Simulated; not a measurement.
Band gap (eV)

Cell A: CeO2 (fluorite, Fm-3m), 3 atoms in the cell; spin state with PBE: no moments, k-point mesh 10×10×10 on the run's own vectors. Conventional cell: a = b = c = 5.465 Å, α = β = γ = 90.00°.

Cell B: HfO2 (fluorite, Fm-3m), 3 atoms in the cell, k-point mesh 12×12×12 on the run's own vectors. Conventional cell: a = 5.0981 Å, b = 5.0981 Å, c = 5.0981 Å, α = 90.00°, β = 90.00°, γ = 90.00°.

Computed with an electronic-structure code (plane waves, PAW), its PAW set soft_1, cutoff 420 eV, 500 eV for r2SCAN. The structures are at rest with PBE; other levels are single points on them. Neutral cells; Fermi-Dirac smearing of at most 0.05 eV in the solids, energies taken to zero width. The lattices are those relaxed with PBE, so at other levels the solids can be strained, which adds to the spread. Spin-orbit coupling is left out. Runs with 4f elements can settle in higher electronic states, so these values are less sure. A dispersion term ran beside these levels; it doesn't touch the electrons. Gaps are highest filled to lowest empty Kohn-Sham level on the run's k-point mesh, states of defects and surfaces included; edges off the mesh make the true gap smaller, and under 0.08 eV counts as none; a gap is called direct where the least direct separation is within 0.02 eV of it.

```json
[
 {"cell": "A", "PBE": "1.90", "r2SCAN": "2.14"},
 {"cell": "B", "PBE": "3.75 (direct)", "r2SCAN": "___"}
]
```

Problem. Complete the blanks.

Solution. 
- B, r2SCAN: 4.24 (direct)

The program is a quantum-chemistry and plane-wave code.
